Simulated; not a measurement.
Base system: Sr₃SbN in the anti-perovskite structure (space group Pm-3m, No. 221; a = 5.207 Å; a cell from a computed database, its experimental status unchecked).

(Cell as relaxed with PBE.)

Levels (PAW, earlier PAW set): PBE (420 eV, without spin-orbit coupling); r2SCAN (500 eV, no SOC).

Each level relaxes its own structure.

```csv
base,PBE,r2SCAN
volume per atom,28.24 Å³,27.90 Å³
lattice parameter a,5.207 Å,5.186 Å
band gap,0.29 eV,0.57 eV
```

It is then changed as follows: cell and atoms relaxed at a pressure of 30 GPa.

```csv
quantity,PBE,r2SCAN
volume per atom,20.31 Å³,?
band gap,zero,?
```

### Question
Predict the r2SCAN column.

### Answer

- volume per atom, r2SCAN: 20.40 Å³
- band gap, r2SCAN: zero

PBE's volume per atom lies 0.09 Å³ below r2SCAN's (0.4 %); the two agree on the band gap. Neither level is exact; r2SCAN is the comparison here, not a measurement.

A case with no gap was solved on a k-mesh chosen for an insulator, which is coarse for it. Spin-orbit coupling, missing from the scalar runs, can matter with Sb. Load acts through the strain it causes; cell and atoms are relaxed under it. No phonon test of stability was made. No other phases were tried under pressure. All final runs are without spin polarisation. A zero or small gap of Sr3SbN and Sr3SbN under pressure 30 GPa can be the functional's error rather than a property of the material.
